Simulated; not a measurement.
Levels about the gap of amorphous Ti20O41Na2 (63 atoms in a cell of 778 Å³, 3.54 g/cm³; zone centre alone, so wide bands show as single levels with stretches between that a denser mesh fills), at the geometry that PBE relaxed, where it gives 2.2 GPa on a denser mesh. The participation number counts the atoms over which a state spreads; weights are charges in smoothed Voronoi cells. The levels come from a single point, so bond lengths are those of that geometry. Method of the levels: PBE, scalar-relativistic without spin-orbit coupling. Sampling: the zone centre alone; Fermi-Dirac width 0.02 eV; no spin polarisation. At PBE the highest filled level is more localised than the others listed, while the one just below it spreads about as widely as deeper ones.

It comes from a melt-quench run on a machine-learned potential (CHGNet), relaxed afterwards by DFT. O atoms were pushed apart under 1.9 Å during the dynamics, to hinder bonds among them. The hot cell started wider than the set density and was brought back towards it in steps. It is the lowest in DFT energy of 2 quenches. It is a model cell: composition and starting density were chosen by hand, and all elements were melted together. No dispersion term was used. Its density started from a set value of 3.54 and ended at 3.54 g/cm³. The quench (nominally 360 K/ps over its main leg) was far faster than any real one, so the model tends to hold more defects than a real film. A cell of this size samples the disorder only roughly. The volume was held where the preparation left it and the shape relaxed, at a PBE pressure of 2.2 GPa. Stress components on the final sampling reach 2.3 GPa. On a 2×2×2 Γ-centred mesh force components of up to 0.12 eV/Å stay, since the relaxation ran on the zone centre alone.

```tsv
E - E(highest filled), eV	filling	participation number	largest on	weight O	weight Ti	weight Na
-0.38	filled	20.7	O, 2 neighbours	0.93	0.07	0.00
-0.36	filled	18.1	O, 3 neighbours	0.92	0.08	0.00
-0.34	filled	20.1	O, 3 neighbours	0.91	0.08	0.00
-0.16	filled	13.7	O, 3 neighbours	0.93	0.07	0.00
-0.11	filled	13.6	O, 3 neighbours	0.93	0.07	0.00
-0.05	filled	20.2	O, 2 neighbours	0.93	0.06	0.00
0.00	filled	9.3	O, 3 neighbours	0.94	0.06	0.00
2.82	empty	18.5	Ti, 5 neighbours	0.19	0.81	0.00
2.89	empty	22.4	Ti, 6 neighbours	0.18	0.82	0.00
2.95	empty	18.3	Ti, 6 neighbours	0.19	0.81	0.00
2.98	empty	11.9	Ti, 6 neighbours	0.20	0.80	0.00
3.04	empty	17.3	Ti, 5 neighbours	0.20	0.80	0.00
3.05	empty	18.8	Ti, 6 neighbours	0.18	0.82	0.00
3.07	empty	22.3	Ti, 6 neighbours	0.18	0.81	0.00
```

Most localised among these is the filled level at +0.00 eV, on a O atom, which has 3 neighbours (Ti 1.84 Å, Ti 1.88 Å, Na 2.44 Å).
